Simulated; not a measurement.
## A short convergence ladder for CrPdO₂ (R-3m, 4 atoms in the cell)

```yaml
crystal:
  lattice:
    - [1.46764, 0.84734, 6.00134]
    - [-1.46764, 0.84734, 6.00134]
    - [0.00000, -1.69468, 6.00134]
  atoms:
    - { symbol: Cr, position: [0.50000, 0.50000, 0.50000], spin: 3.0 }
    - { symbol: Pd, position: [0.00000, 0.00000, 0.00000] }
    - { symbol: O, position: [0.88867, 0.88867, 0.88867] }
    - { symbol: O, position: [0.11133, 0.11133, 0.11133] }
```
(The spins are starting values, not results.)

Base method: LDA (PW92), default PAW files made with PBE (plane waves).

Base settings: basis.ecutwfc = 420 eV; kpoints.mp_grid.grid = 9 9 9; hamiltonian.xc = lda; hamiltonian.pseudopotentials = {kind: paw} (the program's default PAW files); magnetization.spin_polarized = true; scf.occupations.method = gaussian; scf.occupations.width = 0.1 eV.

Core times come from one kind of shared machine, to one figure; runs under 30 s give none.

**The force threshold of a relaxation**

On CrPdO₂ (R3m, 4 atoms in the cell): one atom moved by 0.15 angstrom.

In this ladder: relax = atoms.

The mesh stays at the base's, so the ladder's end is converged at best in this setting alone.

Only quantities that move along the ladder and can be compared are tabulated. The three loosest thresholds stop after the same 4 steps with the same force left, so the spread of their core times is timing noise, and the times show no trend with the threshold.

```tsv
relax.f_tol	largest force left (eV/Å)	relaxation steps	core time / last (rough)
0.2 eV/Å	0.0324	4	0.7
0.1 eV/Å	0.0324	4	0.3
0.05 eV/Å	0.0324	4	0.5
0.03 eV/Å	0.0275	5	0.5
0.02 eV/Å	0.0057	7	0.5
0.01 eV/Å	0.0004	7	0.6
0.005 eV/Å	0.0002	7	0.5
0.002 eV/Å	0.0001	7	0.5
0.001 eV/Å	0.0001	8	1
```

The threshold is only an upper bound on the force left: a run's last step can land far below it. From 0.02 to 0.002 eV/Å the runs all take 7 steps yet leave different forces, so they didn't follow exactly the same path, and the smaller forces there don't come from extra steps.

On the base run: the starting cell comes from a database of computed structures (which also holds hypothetical and non-ambient phases and stackings), without a prior relaxation at this level. Its lattice was rescaled by up to half a per cent. With one magnetic atom in the cell only a parallel order is possible. In the base run, with a pressure of about -10 GPa the cell is away from its equilibrium volume at this level.

Keys are those of the program.
